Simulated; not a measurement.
Base system: VBiO₄ (space group I4_1/a, No. 88; a = 5.1660 Å, c = 11.7795 Å). Axes: x, y, z lie along a, b, c of the conventional cell.

(Cell as relaxed with PBE.)

Levels (PAW, earlier PAW set): PBE (420 eV, without spin-orbit coupling); r2SCAN (500 eV, no spin-orbit coupling).

Each level relaxes its own structure.

| base | PBE | r2SCAN |
|---|---|---|
| volume per atom | 13.10 Å³ | 12.70 Å³ |
| lattice parameter a | 5.166 Å | 5.121 Å |
| band gap | 2.26 eV | 2.48 eV |

The change: tensile biaxial strain of 0.97 % in the plane normal to [001], as in epitaxy on a mismatched substrate; the out-of-plane cell vector and the atoms relax.

```tsv
quantity	PBE	r2SCAN
mean in-plane stress (compression positive)	-1.9 GPa	-2.1 GPa
shortest interatomic distance	1.739 Å	1.726 Å
```

PBE's in-plane stress lies 0.26 GPa above r2SCAN's; PBE's shortest interatomic distance lies 0.013 Å above r2SCAN's (0.8 %). Neither level is exact; r2SCAN is the comparison here, not a measurement.

Spin-orbit coupling, missing from the scalar runs, can matter with Bi. Stability against distortions was not tested. Starting moments died away, wholly or in part, for the base; another magnetic solution may exist. All final runs are without spin polarisation.
